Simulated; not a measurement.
**Several settings converged on MgI2 (P-3m1, 3 atoms in the cell)**

```xyz
3
Lattice="2.0854 -3.6120 0.0000 2.0854 3.6120 0.0000 0.0000 0.0000 6.8943" Properties=species:S:1:pos:R:3 pbc="T T T"
Mg     0.0000     0.0000     0.0000
I      2.0854     1.2040     1.6684
I      2.0854    -1.2040     5.2259
```

Base method: PBE (plane waves, PAW).

Base settings: basis.ecutwfc = 420 eV; kpoints.mp_grid.grid = 7 7 4; hamiltonian.xc = pbe; hamiltonian.pseudopotentials = {kind: paw} (the program's default PAW files); scf.occupations.method = fermi_dirac; scf.occupations.width = 0.01 eV.

The count of work is k-points × plane waves × bands × iterations; it is no time.

**Zone-centre phonons against the cutoff**

In this ladder: scf.occupations.method = fixed; scf.occupations.width = default; phonons.method = dfpt; phonons.dielectric = true; phonons.rigid_motions = translations.

The mesh stays at the base's, so the ladder's end is converged at best in this setting alone.

Frequencies are those of the unrelaxed cell, without the LO-TO term of polar crystals.

Only quantities that move along the ladder and can be compared are tabulated.

| basis.ecutwfc | highest zone-centre frequency (cm⁻¹) | lowest optical frequency (cm⁻¹) |
|---|---|---|
| 210 eV | 293.1 | 60.0 |
| 295 eV | 259.5 | 63.9 |
| 420 eV | 259.1 | 63.9 |
| 505 eV | 259.1 | 63.9 |

Coarsest basis.ecutwfc that holds the highest zone-centre frequency within 10 cm⁻¹ of the last step, with all finer ones: 295 eV; the step before is off by 34 cm⁻¹.

Coarsest basis.ecutwfc that holds the lowest optical frequency within 2 cm⁻¹ of the last step, with all finer ones: 295 eV; the step before is off by 3.8 cm⁻¹.

**The size of a vacancy's supercell**

On MgI2 (P-3m1, 3 atoms in the cell), and larger cells.

Steps: 1 x 1 x 1 supercell, one I atom taken out, nothing relaxed; 2 x 2 x 1 supercell, one I atom taken out, nothing relaxed; 2 x 2 x 2 supercell, one I atom taken out, nothing relaxed, with the mesh thinned in proportion. The last step doubles the cell along c alone, so convergence with the size in the plane is not tested beyond 2 x 2.

No magnetic moments were set, though each cell with the vacancy has an odd number of electrons: a spin-polarised state may lie lower.

Only quantities that move along the ladder and can be compared are tabulated.

```csv
atoms,energy of the cell with the vacancy less the whole one (holds the removed atom on the program's zero: only its change counts) (eV),count of work / last
3,7515.766,0.055
12,7515.998,0.47
24,7515.995,1.0
```

Smallest size that holds the energy of the cell with the vacancy less the whole one (holds the removed atom on the program's zero: only its change counts) within 0.1 eV of the last step, with all finer ones: 12; the step before is off by 0.23 eV.

On the base run: the starting cell has typed, rounded lattice constants, without a prior relaxation at this level. Its lattice was rescaled by up to half a per cent.

Keys are those of the program.
